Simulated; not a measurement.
The reference is ZnS in the zinc blende structure (space group F-43m, No. 216; a = 5.4435 Å). Axes: x, y, z lie along the cube axes.

(Cell as relaxed with PBE.)

Levels (PAW, earlier PAW set): PBE (420 eV, no spin-orbit coupling); r2SCAN (500 eV, spin-orbit coupling left out).

Each level relaxes its own structure.

```
base                      PBE    r2SCAN
-------------------  --------  --------
volume per atom      20.16 Å³  19.58 Å³
lattice parameter a  544.3 pm  539.0 pm
band gap              2.01 eV   2.70 eV
```

Perturbation: biaxial strain +1.15 %, plane normal [111], relaxed out of plane (Cartesian); in-plane vectors clamped, the third vector and the atoms free.

```tsv
quantity	PBE	r2SCAN
valley order (the lowest conduction-band minima on the path, energy above the VBM, named in the base's zone)	Γ 1.88 eV; L along [111] 3.04 eV; L along [1-1-1] 3.21 eV	Γ 2.56 eV; L along [111] 3.58 eV; X along [001] 3.66 eV; L along [1-1-1] 3.77 eV
energy relative to the base (free energy F)	+2.4 meV/atom	+2.6 meV/atom
```

Both levels put Γ lowest, then L along [111], then L along [1-1-1]; only the r2SCAN list also has an X valley, between the two kinds of L. Neither level is exact; r2SCAN is the comparison here, not a measurement.

Stability against distortions was not tested.
